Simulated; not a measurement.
Starting structure for the (310) surface of fcc Au in its 1x1 cell, outermost plane spacing 0.66 Å in the ideal cut.

```
CELL_PARAMETERS angstrom
      4.15721     0.00000     0.00000
      0.00000     6.57313     0.00000
      0.00000     0.00000    26.00000
ATOMIC_POSITIONS crystal
  Au 0.50000 0.70000 0.31039
  Au 0.00000 0.40000 0.33567
  Au 0.50000 0.10000 0.36095
  Au 0.00000 0.80000 0.38623
  Au 0.50000 0.50000 0.41152
  Au 0.00000 0.20000 0.43680
  Au 0.50000 0.90000 0.46208
  Au 0.00000 0.60000 0.48736
  Au 0.50000 0.30000 0.51264
  Au 0.00000 0.00000 0.53792
  Au 0.50000 0.70000 0.56320
  Au 0.00000 0.40000 0.58848
  Au 0.50000 0.10000 0.61377
  Au 0.00000 0.80000 0.63905
  Au 0.50000 0.50000 0.66433
  Au 0.00000 0.20000 0.68961
```

Method: PBE (plane waves to 420 eV, PAW).

Slab: 16 atoms, 9.9 Å thick at the start (thin: gaps and levels are the slab's own); k 9x6x1, smearing 0.1 eV, dipole-corrected; all atoms relaxed; held to the start's symmetry, so lower structures may exist; no spin, no spin-orbit, no U.

### Question
Which atoms move most when this structure relaxes, how far, and what energy is gained?

### Answer
the energy falls by 0.30 eV. Moves over a fifth of the largest (Å, atoms counted from 1):

| atom | Δx | Δy | Δz |
|---|---|---|---|
| Au1 | 0.00 | -0.07 | 0.24 |
| Au16 | 0.00 | 0.07 | -0.24 |
| Au4 | 0.00 | 0.16 | -0.10 |
| Au13 | 0.00 | -0.16 | 0.10 |
| Au3 | 0.00 | 0.07 | -0.12 |
| Au14 | 0.00 | -0.07 | 0.12 |
| Au5 | 0.00 | -0.05 | 0.08 |
| Au12 | 0.00 | 0.05 | -0.08 |
| Au2 | 0.00 | 0.01 | 0.07 |
| Au15 | 0.00 | -0.01 | -0.07 |

Path of the relaxation:

```tsv
step	E − E_final (eV)	largest force component (eV/Å)
1	0.295	0.761
2	0.042	0.253
3	0.006	0.061
4	0.000	0.022
5	0.000	0.006
```
